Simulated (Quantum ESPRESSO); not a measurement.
## Relaxation of the atoms of Ge₃N₄ (Fd-3m, 14 atoms in the cell) at several settings

```yaml
crystal:
  lattice:
    - [-4.19489, 0.00000, 4.19489]
    - [0.00000, 4.19489, 4.19489]
    - [-4.19489, 4.19489, 0.00000]
  atoms:
    - { symbol: Ge, position: [0.62500, 0.62500, 0.62500] }
    - { symbol: Ge, position: [0.12500, 0.62500, 0.62500] }
    - { symbol: Ge, position: [0.62500, 0.62500, 0.12500] }
    - { symbol: Ge, position: [0.62500, 0.12500, 0.62500] }
    - { symbol: Ge, position: [0.00000, 0.00000, 0.00000] }
    - { symbol: Ge, position: [0.25000, 0.25000, 0.25000] }
    - { symbol: N, position: [0.38316, 0.85052, 0.38316] }
    - { symbol: N, position: [0.86684, 0.86684, 0.86684] }
    - { symbol: N, position: [0.85052, 0.38316, 0.38316] }
    - { symbol: N, position: [0.86684, 0.86684, 0.39948] }
    - { symbol: N, position: [0.38316, 0.38316, 0.85052] }
    - { symbol: N, position: [0.39948, 0.86684, 0.86684] }
    - { symbol: N, position: [0.38316, 0.38316, 0.38316] }
    - { symbol: N, position: [0.86684, 0.39948, 0.86684] }
```

Base: Quantum ESPRESSO 7.5 with revPBE, GBRV 1.5 ultrasoft (PBE) pseudopotentials. Its settings: ecutwfc = 50 Ry; ecutrho = 250 Ry; occupations = smearing; smearing = gauss; degauss = 0.00147 Ry; input_dft = revpbe; potentials = {Ge: ge_pbe_v1.4.uspp.F.UPF, N: n_pbe_v1.2.uspp.F.UPF}; K_POINTS = automatic 4 4 4 0 0 0; conv_thr = 1e-11 Ry; mixing_beta = 0.4. Starting volume 10.55 Å³ per atom.

Each line gives the change from the base single point and the result:

- atoms moved at random; calculation: scf → relax; tprnfor: true → default; tstress: true → default; forc_conv_thr: default → 0.0012 Ry/bohr: largest force (vector length) 0.027 eV/Å; relaxation steps 7; free energy against the base single point -0.1 meV/atom.
- atoms moved at random; calculation: scf → relax; tprnfor: true → default; tstress: true → default; forc_conv_thr: default → 0.00019 Ry/bohr: largest force (vector length) 0.004 eV/Å; relaxation steps 12; free energy against the base single point -0.1 meV/atom.
- atoms moved at random; calculation: scf → relax; tprnfor: true → default; tstress: true → default; conv_thr: 1e-11 Ry → 7.3e-05 Ry; forc_conv_thr: default → 0.0012 Ry/bohr: largest force (vector length) 0.033 eV/Å; relaxation steps 7; free energy against the base single point 0.0 meV/atom.

The starting cell comes from a database of computed structures (which also holds hypothetical and non-ambient phases and stackings), without a prior relaxation at this level. Its lattice was rescaled by a random factor within 2.5 % of one.
